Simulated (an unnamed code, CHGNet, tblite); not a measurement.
**Ladder of methods for the lattice parameter c of tetragonal perovskite PbTiO3**

Reference value: 4.155 Å (measured, 0 K, extrapolated to 0 K; as tabulated in Zhang et al. (2017), arXiv:1702.04817).

```csv
level (code),value (Å)
GFN1-xTB (tblite),4.102
CHGNet-r²SCAN,4.252
LDA (unnamed code),[?]
PBEsol+SOC (unnamed code),4.326
PBE-D4 (unnamed code),4.496
r²SCAN (unnamed code),[?]
PBE0 (unnamed code),4.665
```

Problem. Some entries are withheld; supply them.

Solution. 
- LDA (unnamed code), value (Å): 4.055
- r²SCAN (unnamed code), value (Å): 4.484

Differences against the reference: GFN1-xTB -1.28 %, CHGNet-r²SCAN +2.33 %, LDA -2.41 %, PBEsol+SOC +4.12 %, PBE-D4 +8.21 %, r²SCAN +7.92 %, PBE0 +12.3 %.

Once the reference is moved by up to 0.50 % (a margin picked here for doubts on the reference and the settings, and for temperature and zero-point motion) and values within 0.17 % count as equal, the nearest can be GFN1-xTB (-1.28 %) or CHGNet-r²SCAN (+2.33 %). Farthest off among them: PBE0 (+12.3 %).

The reference isn't brought to a static lattice, while the calculations are for one, so the differences are not the levels' errors alone.  Density-functional levels without +SOC have no spin–orbit coupling. GFN1-xTB: the method was fitted mainly to molecules. GFN1-xTB: the run uses a supercell at the zone centre in place of a k mesh. Cutoffs and k meshes differ between the levels. The unnamed code's density-functional and Hartree–Fock values are scalar-relativistic unless marked +SOC, with PAW data made under PBE.

Machine-learned potentials (CHGNet-r²SCAN) are trained on DFT data: a solid inside that data is no test of them.

Differences are worked out from the printed values.
